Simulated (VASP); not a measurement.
## Na: stress against strain

Na (bcc, Im-3m, 35.380 Å³/atom and stress up to 0.16 GPa in the relaxed cell, cube axes along x, y and z) under an equal strain ε along x and y, with z held. PBEsol in VASP (plane waves, PAW), 480 eV, 14×14×14 Γ-centred mesh, Methfessel-Paxton smearing 0.10 eV. Against the start cell, which lies near the measured one, the relaxed cell differs by -8.5 % in volume; the values below rest on it. Its relaxation stopped short: the cell is still compressed, so it is smaller than PBEsol's own equilibrium cell, and zero strain here isn't zero stress. Stress is positive for a compressed cell.

Here s stands for strain and y for stress xx.

```
strain (%)  stress xx (GPa)
----------  ---------------
-1.50                  0.42
-1.00                  0.32
-0.50                  0.24
0.00                   0.16
0.50                   0.09
1.00                   0.01
1.50                  -0.06
3.00                      ?
```

Taking a straight line for y over the 7 complete rows: Means: s 0, y 0.169. About the means, the sum of products is -1.1050 and the sum of squares of s is 7.0000; the slope is their ratio. Least squares gives y = 0.169 - 0.1579·s. Residuals (row less fit): 0.014, -0.007, -0.008, -0.009, 0.000, -0.001, 0.008; standard error 0.010 (degrees of freedom: 5). The slope gives the elastic constants C11 + C12 = about 16 GPa.

What does the fit predict for y at s = 3.00, and how far is the calculated value from it?

y = 0.169 - 0.1579 × 3.0 = -0.305 GPa. The calculation gives -0.26 GPa, 0.045 GPa above the prediction (6.6 % of the range of y in the table). The row lies outside the fitted rows, so this is an extrapolation. From the scatter of the fitted rows alone, a prediction at this place has a standard error of 0.015 GPa, so the miss is 3.0 times that.

A polynomial of degree 2 through the 12 other runs of the series gives -0.23 there. In a metal these values are sensitive to mesh and smearing; energies are taken to zero smearing, stresses follow the free energy. Rows are the converged runs of the series near zero and its far end, less any whose ions stayed unrelaxed beside relaxed ones; series whose fitted rows scatter by over a few per cent of the range, as at a crossing or softening among them, aren't shown in this form. Most that stay on the fit to the last digits aren't either.
